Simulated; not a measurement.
Output of an unnamed-code run (abridged):

```
WARN output.stress: scf.convergence.dr2_threshold = 1e-7 eV (the SCF's general default) is looser than the 2e-10 eV advised for a printed stress (1e-10 eV for …
WARN output.stress: scf.exx.energy_threshold = 1e-6 eV is looser than the 2e-8 eV advised for a stress under a hybrid functional (1e-8 eV for each atom of the …
WARN dft: RAYON_NUM_THREADS=1 ignored (pool sized by the plan → 1); use --threads N
Pseudopotentials: kind: paw
Pseudopotential: Ni, paw, valence charge 18
Pseudopotential: O, paw, valence charge 6
Crystal: 2 atoms, lattice volume = 19.197 Å³
Basis set: ecut = 420.4159175005146 eV, 339 PW (Γ), exchange–correlation on 48×48×48 points (8 copies of the dense FFT grid, shifted against one another)
Bands: 17, of which v1, the nominal top of the filled ones, is band 12 counted from 1 (11 counted from 0)
Symmetry: 48 space group operations
Space group: Fm-3m (ITA 225), of the structure as read, at distance tolerance 2.7e-5 Å
Magnetic group: BNS 225.116 (UNI 1618), of the structure as read, at distance tolerance 2.7e-5 Å
k-points: 20 of 343
PAW frozen core: Ni, regenerated for the run's functional, and the local potential with it
PAW frozen core: O, regenerated for the run's functional, and the local potential with it
Initial density: superposition of atomic densities (chi_scale 0.1, normalization cell, long waves kept (reshape's long-wave potential 0.00 eV rms))
Starting moments: Σ|m| = 2 μB on 1 of 2 sites
Initial wavefunctions: pseudopotential atomic-orbital guess
Eigensolver: davidson
Functional: x = pbe(κ = 0.804, μ = 0.2195149727645171), c = pbe(β = 0.06672455060314922), warm-up for x = pbe(κ = 0.804, μ = 0.2195149727645171) + 0.25 (exact − pbe) at short range (hse, ω = 0.20786987370883472 Å⁻¹), c = pbe(β = [...]
   [... inner SCF lines left out ...]
SCF 1 converged in 28 iterations: F = -6405.682157 eV  dr2 = 8.63e-11
Functional: x = pbe(κ = 0.804, μ = 0.2195149727645171) + 0.25 (exact − pbe) at short range (hse, ω = 0.20786987370883472 Å⁻¹), c = pbe(β = 0.06672455060314922); HSE06 as pw.x's `hse` composes it (authors' and Libxc's form: `xc: wpbeh`)
Exchange kernel: α = 0.2500, screened, ω = 0.2079 Å⁻¹, Wigner–Seitz truncation, v(0) = 1045.2761 eV·Å³, q-mesh 7×7×7, nearest image of the exchange supercell L = 21.04 Å, pair-density grid 12×12×12, without the augmentation charges, whose exchange [...]
SCF 2 stopped early in 7 iterations: F = -6405.192684 eV  dr2 = 2.96e-6
hybrid outer 1: dexx = +1.607e-1 eV, tail = 5.81e-4 eV
Exchange kernel: α = 0.2500, screened, ω = 0.2079 Å⁻¹, Wigner–Seitz truncation, v(0) = 1045.2761 eV·Å³, q-mesh 7×7×7, nearest image of the exchange supercell L = 21.04 Å, pair-density grid 12×12×12, without the augmentation charges, whose exchange [...]
SCF 3 converged in 6 iterations: F = -6405.191380 eV  dr2 = 6.51e-9
hybrid outer 2: dexx = +7.796e-6 eV, tail = 6.03e-7 eV, Δε = 1.27e-2 eV (about 4.72e-4 eV left of the loop's levels)
Exchange kernel: α = 0.2500, screened, ω = 0.2079 Å⁻¹, Wigner–Seitz truncation, v(0) = 1045.2761 eV·Å³, q-mesh 7×7×7, nearest image of the exchange supercell L = 21.04 Å, pair-density grid 12×12×12, without the augmentation charges, whose exchange [...]
SCF 4 converged in 3 iterations: F = -6405.191379 eV  dr2 = 1.52e-9
hybrid outer 3: dexx = +2.194e-8 eV, tail = 1.27e-8 eV, Δε = 5.97e-4 eV (about 1.35e-4 eV left of the loop's levels), ΔF = 4.00e-29 eV/Å (tail inf)
Stability not checked (fock_operator)
hybrid SCF converged: 3 outer / 16 inner (+28 warm-up), last move |dexx| = 2.19e-8 eV, tail = 1.27e-8 eV
Magnetization: 2.0000 μB (13.0000 up, 11.0000 down)
Absolute magnetization: 2.0291 μB (∫|ρ↑−ρ↓|, with the PAW one-centre terms)
Spin contamination: 0.0031 ħ² per cell (⟨S²⟩ above its minimum at these occupations)
Per-site moments (μB) at R_I (Å): [(1.7367609391945489, 0.87664335), (0.23126218352310735, 0.87664335)]
Free energy (F): -6405.191379 eV
Frozen-core exchange: fock
Harris-Foulkes:  -6405.191379 eV  (|F-HF|=2.16e-10)
Internal energy: -6405.191379 eV  (E = F + TS)
E sigma→0 (E₀):  -6405.191379 eV
Fermi energy:    13.199839 eV
--- Per-component energies (eV) ---
  E_band       = -432.519809
  E_kinetic    = 498.231794
  E_local      = -3377.833195  (includes V_loc(G=0)·N_el)
  E_nonlocal   = -58.327281
  E_hartree    = 1731.369061
  E_xc         = -145.048623
  E_vxc        = -184.663721  (∫ρ·V_xc dr)
  E_exx        = -116.990519  (= α·E_x^exact, valence–valence)
  E_paw        = -1741.733026  (= ΣΔE_a)
  E_vpaw       = -538.686046  (= ΣTr[D̂ρ^β])
  E_aug_tail   = 0.001803  (compensation charges beyond the density's cutoff)
  E_ewald      = -3194.618467
  E_core_change = -0.242929  (= ΣΔE_core)
  E_smearing   = -0.000000  (= −TS)
  E_closure    = 0.000003  (closes the sum)
  Σ components = -6405.191379   (vs F -6405.191379, Δ=0.00e0)
--- Forces (eV/Å), atoms counted from 1 ---
  atom   1  Ni     0.00000000     0.00000000     0.00000000
  atom   2  O      0.00000000    -0.00000000     0.00000000
  max |Σ_I F_I| component: 5.89e-29 eV/Å
--- Stress (GPa, compression-positive) ---
       -7.713815       0.000000       0.000000
       -0.000000      -7.713815       0.000000
       -0.000000      -0.000000      -7.713815
  P = ⅓ Tr σ = -7.7138 GPa (-77.138 kbar)
  The stress holds the Pulay correction. Without it, at fixed plane waves, as pw.x and ABINIT print it: P = -8.2777 GPa
--- Band table (eV; the first three rows and the last of 40) ---
  k-point 0 ↑: bands = ["-98.6516", "-57.5222", "-57.5222", "-57.5222", "-9.1492", "6.7454", "6.7454", "7.7167", "7.7167", "7.7167", "9.5582", "9.5582", "9.5582", "14.9747", "31.4435", "32.3327", "32.3327"]
  k-point 1 ↑: bands = ["-98.6513", "-57.5270", "-57.5229", "-57.5229", "-8.9267", "6.3250", "6.3250", "7.1185", "7.7669", "7.7669", "8.9491", "10.0967", "10.0967", "16.2861", "28.1768", "31.5127", "31.5127"]
  k-point 2 ↑: bands = ["-98.6504", "-57.5374", "-57.5244", "-57.5244", "-8.3802", "5.3419", "5.6103", "5.6103", "7.9954", "7.9954", "8.8827", "10.9824", "10.9824", "18.2791", "25.2008", "29.3095", "29.3095"]
  k-point 19 ↓: bands = ["-95.7603", "-54.4419", "-54.4400", "-54.4303", "-7.0303", "6.3145", "6.3582", "7.9269", "9.7202", "9.8044", "10.0971", "15.8664", "16.5108", "22.8427", "24.2377", "24.8140", "28.3317"]
```

The structure:

```
CELL_PARAMETERS angstrom
      0.00000     2.12520     2.12520
      2.12520     0.00000     2.12520
      2.12520     2.12520     0.00000
ATOMIC_POSITIONS crystal
  Ni 0.00000 0.00000 0.00000
  O  0.50000 0.50000 0.50000
```
Moments meant for the start (each program seeds them in its own way; μB, in the order of the atoms Ni O): 2.0 0.0.

Question: What input produced this log?

Answer: Other spellings and defaults could give the same log, and not every line can be read from it. The input that was run (DFT, HSE06, plane waves, PAW files made with PBE):

Unnamed-code input:
```yaml
# NiO
crystal:
  lattice:
    - [0.000000, 2.125196, 2.125196]
    - [2.125196, 0.000000, 2.125196]
    - [2.125196, 2.125196, 0.000000]
  atoms:
    - { symbol: Ni, position_ang: [0.000000, 0.000000, 0.000000], spin: 2.0 }
    - { symbol: O, position_ang: [2.125196, 2.125196, 2.125196] }
basis:
  ecutwfc: 30.9 Ry
kpoints:
  mp_grid: { grid: [7, 7, 7] }
hamiltonian:
  xc: hse06
  pseudopotentials: { paw: { folder: ./paw }, kind: paw }
magnetization:
  spin_polarized: true
scf:
  occupations: { method: gaussian, width: 0.0037 Ry }
output:
  forces: true
  eigenvalues: true
  stress: true
```

The starting cell comes from a database of computed structures (which also holds hypothetical and non-ambient phases and stackings), without a prior relaxation at this level. Its lattice was rescaled by a random factor within 2.5 % of one. With one magnetic atom in the cell only a parallel order is possible. With a pressure of about -8 GPa the cell is away from its equilibrium volume at this level. The unnamed code's pressure includes its estimate of the finite-basis (Pulay) stress. Without the estimate this run gives -8.28 GPa.

The unnamed code is a quantum-chemistry and plane-wave program.
